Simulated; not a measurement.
The reference is YN in the rock salt structure (space group Fm-3m, No. 225; a = 4.9058 Å). Axes: x, y, z lie along the cube axes.

Computed with PBE/PAW, no SOC.

Strains are applied to the cell and any free atomic positions relax.

One change was made to it. Results:

| quantity | base | after |
|---|---|---|
| pressure (mean of the normal stresses, compression positive) | 0.00 GPa | -4.15 GPa |
| valley order (the lowest conduction-band minima on the path, energy above the VBM, named in the base's zone) | X along ⟨100⟩ 0.21 eV | X along [100] 0.20 eV; X along [001] 0.28 eV |
| energy relative to the base (free energy F) | 0 meV/atom | +11 meV/atom |
| electron mass | 1.3 mₑ along k, 0.11 mₑ across (at X) | 1.3 mₑ along k, 0.12 mₑ across (at X) |

### Question
Name the change that was made.
A. uniaxial strain ε_zz = +2.00 %
B. uniaxial strain ε_zz = +3.00 %
C. uniaxial strain ε_zz = +1.50 %
D. uniaxial strain ε_zz = −2.00 %

### Answer
B, uniaxial strain ε_zz = +3.00 %. For comparison, the valley order in the other runs: uniaxial strain ε_zz = −2.00 % gives X along [001] 0.07 eV; X along [100] 0.14 eV; uniaxial strain ε_zz = +1.50 % gives X along [100] 0.20 eV; X along [001] 0.24 eV; uniaxial strain ε_zz = +2.00 % gives X along [100] 0.20 eV; X along [001] 0.25 eV.

The levels and masses belong to the bands next to the band gap. Masses are band curvatures over ±0.01 Å⁻¹ around the edge. Along k means along the line from Γ to the band edge. Whether these cells are dynamically stable was not tested.
